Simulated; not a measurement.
Here is the system:

End structure of Mn on a Cu site (middle of the slab) in a 3x3 cell of the 1x1 (100) surface of fcc Cu:

```
CELL_PARAMETERS angstrom
      7.70039     0.00000     0.00000
      0.00000     7.70039     0.00000
      0.00000     0.00000    24.50000
ATOMIC_POSITIONS crystal
  Cu 0.16667 0.16667 0.39086
  Cu 0.16667 0.50000 0.39086
  Cu 0.16667 0.83333 0.39086
  Cu 0.50000 0.16667 0.39086
  Cu 0.50000 0.50000 0.39086
  Cu 0.50000 0.83333 0.39086
  Cu 0.83333 0.16667 0.39086
  Cu 0.83333 0.50000 0.39086
  Cu 0.83333 0.83333 0.39086
  Mn 0.00000 0.00000 0.46270
  Cu 0.00000 0.33493 0.46346
  Cu 0.00000 0.66507 0.46346
  Cu 0.33493 0.00000 0.46346
  Cu 0.33344 0.33344 0.46327
  Cu 0.33344 0.66656 0.46327
  Cu 0.66507 0.00000 0.46346
  Cu 0.66656 0.33344 0.46327
  Cu 0.66656 0.66656 0.46327
  Cu 0.16762 0.16762 0.53853
  Cu 0.16695 0.50000 0.53836
  Cu 0.16762 0.83238 0.53853
  Cu 0.50000 0.16695 0.53836
  Cu 0.50000 0.50000 0.53826
  Cu 0.50000 0.83305 0.53836
  Cu 0.83238 0.16762 0.53853
  Cu 0.83305 0.50000 0.53836
  Cu 0.83238 0.83238 0.53853
  Cu 0.00000 0.00000 0.61001
  Cu 0.00000 0.33340 0.61047
  Cu 0.00000 0.66660 0.61047
  Cu 0.33340 0.00000 0.61047
  Cu 0.33355 0.33355 0.61058
  Cu 0.33355 0.66645 0.61058
  Cu 0.66660 0.00000 0.61047
  Cu 0.66645 0.33355 0.61058
  Cu 0.66645 0.66645 0.61058
```

Slab: 36 atoms, 5.3 Å thick at the start (thin: gaps and levels are the slab's own); k 4x4x1, smearing 0.1 eV, dipole-corrected; 9 atoms held, the rest relaxed; start symmetry kept, larger cells not searched; spin-polarised, no spin-orbit, no U.

### Question
What change of the step from the bottom to the top vacuum level, against the clean slab does PBE give?

### Answer
0.020 eV

### Question
What change of the top face's work function, against the clean slab, does PBE give?

### Answer
0.003 eV, which is practically none at this mesh and smearing

### Question
What is the computed work function of the top face (PBE)?

### Answer
4.55 eV

### Question
What is the computed formation energy against fcc Cu, fcc-type Mn, layered antiferromagnet (PBE)?

### Answer
0.32 eV
